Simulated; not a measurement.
SrPd₅ (P6/mmm), PBEsol, DFPT electron-phonon coupling, linearised Boltzmann equation run with an electronic-structure code. Phonon-limited resistivity 20.3 μΩ·cm at 300 K along y (a = (5.36, 0.00, 0.00) Å; b = (-2.68, 4.64, 0.00) Å; c = (0.00, 0.00, 4.36) Å), 27.4 μΩ·cm at 400 K.

### Question
What is the classical skin depth at 100 GHz (nonmagnetic, μ₀ = 1.257×10⁻⁶ H/m)?

### Answer
δ = √(ρ/(π f μ₀)) = 717 nm.

### Question
What temperature coefficient of resistance follows, and how does it compare with 1/T?

### Answer
(ρ₄₀₀ − ρ₃₀₀)/(100 K × ρ₃₀₀) = 3.50×10⁻³ K⁻¹, against 1/T = 3.33×10⁻³ K⁻¹ for a resistivity proportional to T. Phonons that are still being populated at 300 K raise it above 1/T, but an excess this small is within what the electron mesh can shift, so its size isn't settled here. Impurities would add a constant to the resistivity and lower the coefficient.

### Question
Estimate the electronic thermal conductivity at 300 K by the Wiedemann-Franz law (L₀ = 2.44×10⁻⁸ W·Ω/K²).

### Answer
L₀T/ρ = 2.44×10⁻⁸ × 300/(20.3×10⁻⁸) = 36.1 W/(m·K). Inelastic scattering puts the true Lorenz number somewhat under L₀ near and below the Debye temperature.

A metal at this level (no band gap). Only scattering by harmonic phonons is included (no impurities, grain boundaries, electron-electron scattering or thermal expansion). Spin-orbit coupling is left out. The run warned that the eigensolver left some states short of its tolerance. Halving the electron mesh (20x20x20) moves the resistivity by up to 11 % at 300 K. Smearing 0.20 eV; phonons on a 3x3x3 q mesh, which this run doesn't test.

Formula and space group known from diffraction (Crystallography Open Database), not checked to be the room-temperature form: SrPd5 (P6/mmm).
